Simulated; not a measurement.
Start of a relaxation of Y-slab on SnS2 (a run towards one local minimum of the spacing) (SnS2 octahedral (1T); facing atoms over hollows or bridges; layers strained to one cell):

```yaml
crystal:
  lattice:
    - [3.66429, 0.00000, 0.00000]
    - [-1.83214, 3.17337, 0.00000]
    - [0.00000, 0.00000, 32.29000]
  atoms:
    - { symbol: S, position: [0.66667, 0.33333, 0.27872] }
    - { symbol: Sn, position: [0.00000, 0.00000, 0.32456] }
    - { symbol: S, position: [0.33333, 0.66667, 0.37039] }
    - { symbol: Y, position: [0.00000, 0.00000, 0.46020] }
    - { symbol: Y, position: [0.66667, 0.33333, 0.54723] }
    - { symbol: Y, position: [0.00000, 0.00000, 0.63425] }
    - { symbol: Y, position: [0.66667, 0.33333, 0.72128] }
```

Level of theory: PBE+D3(BJ) (plane waves to 420 eV, PAW). Scalar-relativistic, without spin–orbit coupling. Its k-point mesh 15×15×1, Fermi–Dirac width 0.05 eV. A dipole correction is on.

Held fixed: the whole cell; x and y of atoms 6, 7 are held; free forces relaxed under 0.012 eV/Å.

Problem. What does it relax into, and how much energy is released?

Solution. The energy falls by 1.709 eV, and the end has space group P3m1, which the start had and the run cannot lower; the largest move of an atom within the cell is 1.183 Å (S3).

```yaml
crystal:
  lattice:
    - [3.66429, 0.00000, 0.00000]
    - [-1.83214, 3.17337, 0.00000]
    - [0.00000, 0.00000, 32.29000]
  atoms:
    - { symbol: S, position: [0.66667, 0.33333, 0.26235] }
    - { symbol: Sn, position: [0.00000, 0.00000, 0.30850] }
    - { symbol: S, position: [0.33333, 0.66667, 0.40704] }
    - { symbol: Y, position: [0.00000, 0.00000, 0.45206] }
    - { symbol: Y, position: [0.66667, 0.33333, 0.55018] }
    - { symbol: Y, position: [0.00000, 0.00000, 0.63608] }
    - { symbol: Y, position: [0.66667, 0.33333, 0.72042] }
```
